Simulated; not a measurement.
A structure of (HgS)4/(HgSe)5 zinc blende (111) superlattice on HgSe (HgS held in this type, which need not be the stable form) off equilibrium:

```xyz
18
Lattice="4.4268 0.0000 0.0000 -2.2134 3.8337 0.0000 0.0000 0.0000 31.4706" Properties=species:S:1:pos:R:3 pbc="T T T"
Hg     0.0000     0.0000     0.0000
S      0.0000     0.0000     2.5125
Hg     0.0000     2.5558     3.3500
S      0.0000     2.5558     5.8625
Hg     2.2134     1.2779     6.7000
S      2.2134     1.2779     9.2125
Hg     0.0000     0.0000    10.0500
S      0.0000     0.0000    12.5624
Hg     0.0000     2.5558    13.3999
Se     0.0000     2.5558    16.1105
Hg     2.2134     1.2779    17.0141
Se     2.2134     1.2779    19.7247
Hg     0.0000     0.0000    20.6282
Se     0.0000     0.0000    23.3388
Hg     0.0000     2.5558    24.2423
Se     0.0000     2.5558    26.9530
Hg     2.2134     1.2779    27.8565
Se     2.2134     1.2779    30.5671
```

These are PBE (plane waves to 420 eV, PAW) values and carry that method's errors. Scalar-relativistic, without spin–orbit coupling. Its k-point mesh 9×9×1, Fermi–Dirac width 0.01 eV.

Question: What forces act on the atoms (eV/Å, in the order given), and what is the pressure?

Answer: 
```tsv
atom	Fx	Fy	Fz
Hg1	0.000	0.000	-0.225
S2	0.000	0.000	0.416
Hg3	0.000	0.000	-0.364
S4	0.000	0.000	0.384
Hg5	0.000	0.000	-0.387
S6	0.000	0.000	0.392
Hg7	0.000	0.000	-0.403
S8	0.000	0.000	0.476
Hg9	0.000	0.000	-0.071
Se10	0.000	0.000	-0.112
Hg11	0.000	0.000	0.074
Se12	0.000	0.000	-0.084
Hg13	0.000	0.000	0.079
Se14	0.000	0.000	-0.081
Hg15	0.000	0.000	0.084
Se16	0.000	0.000	-0.091
Hg17	0.000	0.000	0.110
Se18	0.000	0.000	-0.197
```

Pressure: -0.84 GPa.
